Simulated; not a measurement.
Some atoms of an NVE trajectory of SiC (zinc blende; 3C polytype), cell Si32C32, with the crystal as the starting point [in the run: it stayed crystalline; mean temperature 1782 K (target 1880 K); density 3.06 g/cm³, volume +5 % from the start crystal's; mean pressure -0.8 GPa against a target of 0]; time step 1.0 fs, velocity Verlet. Computed with PBE (plane waves, PAW). On the run's last frame a denser k-mesh moved the forces by 0.099 eV/Å rms, the static pressure by -0.01 GPa and the free energy by -58 meV/atom, which is about how far such values are converged.

```csv
atom,mass (u),x y z (Å),v (Å/fs),F (eV/Å)
C2,12.011,1.12928 3.36697 1.77426,0.015331 -0.010310 -0.008031,-1.4911 3.1207 2.8589
C28,12.011,3.36258 7.87582 8.64350,-0.001588 0.000161 0.000044,2.0741 1.8428 -2.0904
C44,12.011,7.78919 3.51773 8.64714,-0.017662 0.009306 -0.009509,-0.4454 0.3690 -1.7128
Si47,28.085,6.72258 0.15141 7.65419,0.000742 0.013083 0.000546,0.6641 0.5914 -4.0346
C50,12.011,5.48446 8.00505 2.08942,0.021315 0.009031 0.005900,1.4133 -0.2174 -2.8146
C51,12.011,7.93184 5.90554 1.89591,0.011420 0.001588 -0.013225,0.0878 -1.9498 1.5921
Si54,28.085,4.47501 6.76473 2.93667,-0.009828 0.005359 -0.000090,-0.1208 -0.4902 2.4500
C60,12.011,7.81710 8.16018 8.81486,-0.000159 0.008436 -0.012941,0.5779 -1.8441 -3.2590
```

Question: Give their positions one step later.

Answer: x' = x + vΔt + FΔt²/(2m), with 1 eV/(Å·u) = 0.0096485 Å/fs².
```tsv
atom	x' y' z' (Å)
C2	1.14402 3.35791 1.76737
C28	3.36183 7.87672 8.64270
C44	7.77135 3.52718 8.63695
Si47	6.72343 0.16460 7.65405
C50	5.50634 8.01400 2.09419
C51	7.94329 5.90635 1.88332
Si54	4.46516 6.77000 2.93700
C60	7.81717 8.16787 8.80061
```
